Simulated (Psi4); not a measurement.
Psi4 1.11, BP86/def2-svp: Mo(NMe)2(Cl)(SH) (C[N]=[Mo]([SH])([Cl])=[N]C), 14 atoms. The geometry is a generated start, not checked to be a minimum at this level.

| Property | Result |
|---|---|
| task | energy |
| method | bp86 |
| basis | def2-svp |
| memory | 3 GB |
| maxiter | 100 |
| keys of the molecule block | symmetry c1 |
| scf_type | df (default) |
| guess | auto, which took SAD (default) |
| scf_initial_accelerator | adiis (default) |
| e_convergence | 1e-06 (default) |
| d_convergence | 1e-06 (default) |
| dft_radial_points | 75 (default) |
| dft_spherical_points | 302 (default) |
| effective core potentials | those of the basis set, past Kr |
| basis functions | 158 |
| grid points | 300543 |

```xyz
14

Mo    -0.1774     0.7375     0.7612
N      0.7810    -0.6389     1.2275
C      1.5986    -1.7808     1.3172
H      1.8789    -2.1361     0.3147
H      2.5099    -1.5667     1.8865
H      1.0574    -2.5850     1.8287
N     -0.5475     0.9368    -0.9301
C     -0.6097     0.8644    -2.3361
H     -1.5588     1.2738    -2.7029
H      0.2038     1.4493    -2.7813
H     -0.5226    -0.1759    -2.6776
Cl     0.7221     2.5918     1.5393
S     -2.2769     0.1805     1.7020
H     -3.0586     0.8493     0.8509
```

Charge 0 and multiplicity 1 are set for this test and not shown to be the ground state.

One run each on 2 threads. Values of diis_max_vecs tried: 3, 6, 10 (default), 20.

Problem. Which value of diis_max_vecs needs the fewest SCF iterations, and what happens away from it?

Solution. Fewest SCF iterations, within one of each other: 6 with 14, 10 (default) with 13, 20 with 13. The run ends without SCF convergence in 100 iterations at 3.

| diis_max_vecs | SCF iterations | end |
|---|---|---|
| 3 | 100 | no convergence |
| 6 | 14 | same solution |
| 10 (default) | 13 | same solution |
| 20 | 13 | same solution |
